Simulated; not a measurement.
Defect migration in CaBr2 (P4_2/mnm): Br vacancy, charge state +1. These are PBE, PAW (plane waves to 420 eV) values and carry that method's errors.

48-site cell at the relaxed PBE lattice, the Γ point alone, smearing 0.01 eV, spin-restricted, no finite-size correction. No zero-point or tunnelling terms. The charge state is imposed; whether it is stable for some Fermi level was not computed. Forms of the defect that were not tried may lie lower.

Barriers: single points on a 2×2×2 k-point mesh shifted by half a step at the bands' geometries (they differ from the bands' own by up to 0.05 eV, and are uncertain by about as much).

A. one Br atom jumps into the vacancy from a nearby Br site; the atom moves 3.53 Å along (-0.36, 0.36, 0.00) of the unit cell; the moving atom starts with neighbours 2 Ca at 2.84, Ca at 3.09 Å and ends with 2 Ca at 2.84, Ca at 3.09 Å; saddle order not checked, on a symmetry element.
B. one Br atom jumps into the vacancy from a nearby Br site; the atom moves 3.83 Å along (-0.46, -0.09, -0.48) of the unit cell; the moving atom starts with neighbours Ca at 2.90, Ca at 2.95, Ca at 2.97 Å and ends with Ca at 2.88, Ca at 2.94, Ca at 3.00 Å; saddle order not checked.

A band can be held on a symmetry element, so unchecked saddle points there may be too high.

**Question.** Put the candidates in order of forward barrier, lowest first, for PBE, PAW.

**Answer.** B (0.37 eV), A (0.69 eV)
